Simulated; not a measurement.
Seebeck coefficient (μV/K, mean over directions) of n-type 2H-SiC (P6_3mc) against carrier density, PBEsol with spin-orbit coupling, rigid bands. Computed gap 2.12 eV; densities at which minority carriers matter at this gap, or further valleys turn the trend, are left out. Conductivity mass 0.36 mₑ (harmonic mean over directions), N_c = 1.0e19 cm⁻³ at 300 K.

```json
[
 {"electron density": "1e16 cm⁻³", "300 K": "-819", "500 K": "-886", "800 K": "-948"},
 {"electron density": "1e17 cm⁻³", "300 K": "-621", "500 K": "-687", "800 K": "-750"},
 {"electron density": "1e18 cm⁻³", "300 K": "-423", "500 K": "-489", "800 K": "-551"},
 {"electron density": "3e18 cm⁻³", "300 K": "-330", "500 K": "-395", "800 K": "-457"},
 {"electron density": "1e19 cm⁻³", "300 K": "-231", "500 K": "-294", "800 K": "-355"},
 {"electron density": "3e19 cm⁻³", "300 K": "___", "500 K": "-205", "800 K": "-263"},
 {"electron density": "1e20 cm⁻³", "300 K": "-78", "500 K": "___", "800 K": "-170"},
 {"electron density": "3e20 cm⁻³", "300 K": "-39", "500 K": "___", "800 K": "-103"},
 {"electron density": "1e21 cm⁻³", "300 K": "-30", "500 K": "-50", "800 K": "-81"}
]
```

What belongs in the gaps?


- 3e19 cm⁻³, 300 K: -148
- 1e20 cm⁻³, 500 K: -120
- 3e20 cm⁻³, 500 K: -65

Rigid bands with a gap fixed in temperature, one relaxation time for all states, no polarons or phonon drag, and whether or not such doping can be reached.
